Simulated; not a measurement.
H2O on the (000-1) surface of 4H silicon carbide (H on every top atom; a constructed slab, bottom: 1 H on 1 bottom sites), one in a cell of 33 Å², started at the site 'hollow H-H-H over Si at depth 4.2 Å'

Computed with HSE06, at the PBE geometry (plane waves to 420 eV, PAW).

Model: 43-atom slab, 10.8 Å thick at the start with caps and adatoms under the adsorbate (thin: gaps and levels are the slab's own), 3x3x1 mesh, Fermi-Dirac 0.01 eV, dipole correction, single point; no symmetry held, on the structure that PBE left; no spin, no spin-orbit, no U, no dispersion correction. At the end no host atom lies within bonding distance. In PBE it is, or lies within 0.03 eV of, the lowest of the starts that converged; the order may differ at this level.

```json
{
 "adsorption energy against H2O(g) at the same level": "-0.053 eV",
 "gap_of_the_slab_on_its_k_mesh": "3.45 eV",
 "highest_filled_level_below_the_top_vacuum_level": "4.80 eV",
 "change_of_the_step_from_the_bottom_to_the_top_vacuum_level_against_the_clean_slab": "0.23 eV",
 "height of the binding atom over the mean of the host atoms within 0.3 Å of the top one": "2.341 Å",
 "nearest_host_atoms_of_the_binding_atom": "H at 2.79 Å, H at 2.98 Å, H at 3.16 Å",
 "cost": "about 30 core-minutes (a rough figure)"
}
```

A negative adsorption energy means that the adsorbate is more stable on the surface than in its reference.
